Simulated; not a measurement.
An input (plane-wave PAW DFT at the PBE level (420 eV), no spin-orbit coupling):

Input:
```yaml
crystal:
  lattice:
    - [-2.512063859, 2.512063859, 2.4367019433]
    - [2.512063859, -2.512063859, 2.4367019433]
    - [2.512063859, 2.512063859, -2.4367019433]
  atoms:
    - { symbol: Ba, position: [0, 0, 0] }
basis: { ecutwfc: 420, ecutrho_ratio: 4, xc_grid: 2, fft_grid_basis: typed }
kpoints: { mp_grid: { grid: [19, 19, 19] } }
hamiltonian:
  xc: pbe
  dispersion: none
  pseudopotentials: { kind: paw }
scf: { occupations: { method: fermi_dirac, width: 0.1 }, convergence: { dr2_threshold: 0.0000000001 } }
relax: { f_tol: 0.005, max_steps: 50 }
output: { forces: true, stress: true }
checkpoint: { write: state.ck, write_every: 1000 }
```

Which symmetry and how many k-points will the program report, and about how many plane waves at Γ?

Space group I4/mmm (ITA 139) with 16 operations, k-points 550 of 6859, and 1197 plane waves at Γ.

And the final pressure?

0.28 GPa (compression positive).

The cells carry an imposed strain or load. No phonon test of stability was made. The cell was made from Ba in the bcc (W type) structure (space group Im-3m, No. 229) by this change: uniaxial strain ε_zz = −3.00 %.
